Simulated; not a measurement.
End structure of the (100) surface of silicon, 2 pairs of surface atoms bonded, H on every dangling bond (bottom of the slab: built like the top, H on every dangling bond, free):

```
CELL_PARAMETERS angstrom
      7.73575     0.00000     0.00000
      0.00000     7.73575     0.00000
      0.00000     0.00000    31.50000
ATOMIC_POSITIONS crystal
  Si 0.00000 0.09390 0.30929
  Si 0.00000 0.40610 0.30929
  Si 0.50000 0.09390 0.30929
  Si 0.50000 0.40610 0.30929
  Si 0.25000 0.48693 0.34788
  Si 0.25000 0.01307 0.34788
  Si 0.75000 0.48693 0.34788
  Si 0.75000 0.01307 0.34788
  Si 0.25000 0.25000 0.39505
  Si 0.25000 0.75000 0.38800
  Si 0.75000 0.25000 0.39505
  Si 0.75000 0.75000 0.38800
  Si 0.50000 0.75000 0.43286
  Si 0.50000 0.25000 0.43688
  Si 0.00000 0.75000 0.43286
  Si 0.00000 0.25000 0.43688
  Si 0.50000 0.50000 0.47829
  Si 0.50000 0.00000 0.47829
  Si 0.00000 0.50000 0.47829
  Si 0.00000 0.00000 0.47829
  Si 0.75000 0.00000 0.52171
  Si 0.75000 0.50000 0.52171
  Si 0.25000 0.00000 0.52171
  Si 0.25000 0.50000 0.52171
  Si 0.75000 0.75000 0.56714
  Si 0.75000 0.25000 0.56312
  Si 0.25000 0.75000 0.56714
  Si 0.25000 0.25000 0.56312
  Si 0.00000 0.25000 0.60495
  Si 0.00000 0.75000 0.61200
  Si 0.50000 0.25000 0.60495
  Si 0.50000 0.75000 0.61200
  Si 0.00000 0.01307 0.65212
  Si 0.00000 0.48693 0.65212
  Si 0.50000 0.01307 0.65212
  Si 0.50000 0.48693 0.65212
  Si 0.25000 0.40610 0.69071
  Si 0.25000 0.09390 0.69071
  Si 0.75000 0.40610 0.69071
  Si 0.75000 0.09390 0.69071
  H  0.00000 0.02516 0.26464
  H  0.00000 0.47484 0.26464
  H  0.50000 0.02516 0.26464
  H  0.50000 0.47484 0.26464
  H  0.25000 0.47485 0.73536
  H  0.25000 0.02515 0.73536
  H  0.75000 0.47485 0.73536
  H  0.75000 0.02515 0.73536
```

Slab: 48 atoms, 15.2 Å thick at the start with caps and adatoms; k 2x2x1, smearing 0.025 eV, dipole-corrected; single point; on the structure that PBE left under its start's symmetry; no spin, no spin-orbit, no U.

Q: Give the highest filled level below the top vacuum level at the level HSE06, at the PBE geometry.

A: 5.33 eV

Q: What is the computed gap of the slab on its k-mesh (HSE06, at the PBE geometry)?

A: 1.67 eV
